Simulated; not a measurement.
Start of a relaxation of (BAs)3/(GaN)5 zinc blende (110) superlattice on BAs (GaN held in this type, which need not be the stable form):

```xyz
16
Lattice="3.4010 0.0000 0.0000 0.0000 4.8089 0.0000 0.0000 0.0000 12.8228" Properties=species:S:1:pos:R:3 pbc="T T T"
B      0.0000     0.0000     0.0000
As     1.7005     1.2022     0.0000
B      1.7005     2.4044     1.7005
As     0.0000     3.6066     1.7005
B      0.0000     0.0000     3.4010
As     1.7005     1.2022     3.4010
Ga     1.7005     2.4044     5.0234
N      0.0000     3.6066     5.0234
Ga     0.0000     0.0000     6.5677
N      1.7005     1.2022     6.5677
Ga     1.7005     2.4044     8.1119
N      0.0000     3.6066     8.1119
Ga     0.0000     0.0000     9.6562
N      1.7005     1.2022     9.6562
Ga     1.7005     2.4044    11.2004
N      0.0000     3.6066    11.2004
```

Calculation: PBE (plane waves to 420 eV, PAW). Spin–orbit coupling is left out. Its k-point mesh 7×5×2, Fermi–Dirac width 0.01 eV.

Held fixed: cell quantities a, b, angles; free forces relaxed under 0.02 eV/Å.

Task: What does it relax into, and how much energy is released?

Result: The energy falls by 4.077 eV, and the end has space group Pmm2, which the start had and the run cannot lower.

```xyz
16
Lattice="3.4010 0.0000 0.0000 0.0000 4.8089 0.0000 0.0000 0.0000 12.9741" Properties=species:S:1:pos:R:3 pbc="T T T"
B      0.0000    -0.3063    -0.1720
As     1.7005     0.9075     0.0555
B      1.7005     2.0782     1.7206
As     0.0000     3.3045     1.7206
B      0.0000    -0.3063     3.6132
As     1.7005     0.9075     3.3856
Ga     1.7005     2.5971     5.1012
N      0.0000     3.7613     4.9890
Ga     0.0000     0.2129     6.6136
N      1.7005     1.3688     6.6644
Ga     1.7005     2.6079     8.2076
N      0.0000     3.7797     8.2076
Ga     0.0000     0.2129     9.8016
N      1.7005     1.3688     9.7509
Ga     1.7005     2.5971    11.3140
N      0.0000     3.7613    11.4262
```
